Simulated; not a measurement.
Base system: BeTe in the zinc blende structure (space group F-43m, No. 216; a = 5.6638 Å). Axes: x, y, z lie along the cube axes.

Computed with plane-wave PAW DFT at the PBE level (unnamed code 420 eV), no spin-orbit coupling, earlier PAW set.

The change: the cell is stretched by 5.09 % along x with no lateral relaxation; the atoms relax in the strained cell.

Problem. Predict the stress tensor and what it implies for the stiffness.

Solution. Stress of the strained cell less that of the base (GPa, compression positive):
```
  -4.61    0.00    0.00
   0.00   -1.51    0.00
   0.00    0.00   -1.51
```

Then −Δσ_ii/ε with ε = 0.0509 gives secant stiffness values (nonlinear terms included at this strain): C11 ≈ 91 GPa, C12 ≈ 30 GPa and C13 ≈ 30 GPa.

As a check, the harmonic strain energy −½ V₀ Δσ:ε is 17 meV/atom; the computed energy rise is 17 meV/atom.

No phonon test of stability was made.
